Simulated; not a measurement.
A structure of C 2H with hex-I2 stacking, 14 layers (in a parent form that need not be the stable one) off equilibrium:

```xyz
28
Lattice="2.5116 0.0000 0.0000 -1.2558 2.1751 0.0000 0.0000 0.0000 29.2623" Properties=species:S:1:pos:R:3 pbc="T T T"
C      0.0000     0.0000     0.0000
C      0.0000     0.0000     1.5676
C      0.0000     1.4501     2.0902
C      0.0000     1.4501     3.6578
C      0.0000     0.0000     4.1803
C      0.0000     0.0000     5.7480
C      0.0000     1.4501     6.2705
C      0.0000     1.4501     7.8381
C      0.0000     0.0000     8.3607
C      0.0000     0.0000     9.9283
C      0.0000     1.4501    10.4508
C      0.0000     1.4501    12.0184
C      0.0000     2.9001    12.5410
C      0.0000     2.9001    14.1086
C      0.0000     0.0000    14.6311
C      0.0000     0.0000    16.1988
C      0.0000     2.9001    16.7213
C      0.0000     2.9001    18.2889
C      0.0000     0.0000    18.8115
C      0.0000     0.0000    20.3791
C      0.0000     2.9001    20.9016
C      0.0000     2.9001    22.4693
C      0.0000     0.0000    22.9918
C      0.0000     0.0000    24.5594
C      0.0000     2.9001    25.0820
C      0.0000     2.9001    26.6496
C      0.0000     1.4501    27.1721
C      0.0000     1.4501    28.7398
```

Method: PBE (plane waves to 420 eV, PAW). Spin–orbit coupling is left out. Its k-point mesh 9×9×1, Fermi–Dirac width 0.01 eV.

### Question
What forces act on the atoms (eV/Å, in the order given), and what is the pressure?

### Answer
```json
[
 {"atom": "C1", "Fx": "0.000", "Fy": "0.000", "Fz": "-0.220"},
 {"atom": "C2", "Fx": "0.000", "Fy": "0.000", "Fz": "-0.039"},
 {"atom": "C3", "Fx": "0.000", "Fy": "0.000", "Fz": "0.053"},
 {"atom": "C4", "Fx": "0.000", "Fy": "0.000", "Fz": "-0.068"},
 {"atom": "C5", "Fx": "0.000", "Fy": "0.000", "Fz": "0.066"},
 {"atom": "C6", "Fx": "0.000", "Fy": "0.000", "Fz": "-0.066"},
 {"atom": "C7", "Fx": "0.000", "Fy": "0.000", "Fz": "0.068"},
 {"atom": "C8", "Fx": "0.000", "Fy": "0.000", "Fz": "-0.053"},
 {"atom": "C9", "Fx": "0.000", "Fy": "0.000", "Fz": "0.039"},
 {"atom": "C10", "Fx": "0.000", "Fy": "0.000", "Fz": "0.220"},
 {"atom": "C11", "Fx": "0.000", "Fy": "0.000", "Fz": "0.313"},
 {"atom": "C12", "Fx": "0.000", "Fy": "0.000", "Fz": "-0.061"},
 {"atom": "C13", "Fx": "0.000", "Fy": "0.000", "Fz": "0.061"},
 {"atom": "C14", "Fx": "0.000", "Fy": "0.000", "Fz": "-0.313"},
 {"atom": "C15", "Fx": "0.000", "Fy": "0.000", "Fz": "-0.220"},
 {"atom": "C16", "Fx": "0.000", "Fy": "0.000", "Fz": "-0.039"},
 {"atom": "C17", "Fx": "0.000", "Fy": "0.000", "Fz": "0.053"},
 {"atom": "C18", "Fx": "0.000", "Fy": "0.000", "Fz": "-0.068"},
 {"atom": "C19", "Fx": "0.000", "Fy": "0.000", "Fz": "0.066"},
 {"atom": "C20", "Fx": "0.000", "Fy": "0.000", "Fz": "-0.066"},
 {"atom": "C21", "Fx": "0.000", "Fy": "0.000", "Fz": "0.068"},
 {"atom": "C22", "Fx": "0.000", "Fy": "0.000", "Fz": "-0.053"},
 {"atom": "C23", "Fx": "0.000", "Fy": "0.000", "Fz": "0.039"},
 {"atom": "C24", "Fx": "0.000", "Fy": "0.000", "Fz": "0.220"},
 {"atom": "C25", "Fx": "0.000", "Fy": "0.000", "Fz": "0.313"},
 {"atom": "C26", "Fx": "0.000", "Fy": "0.000", "Fz": "-0.061"},
 {"atom": "C27", "Fx": "0.000", "Fy": "0.000", "Fz": "0.061"},
 {"atom": "C28", "Fx": "0.000", "Fy": "0.000", "Fz": "-0.313"}
]
```

Pressure: -0.29 GPa.
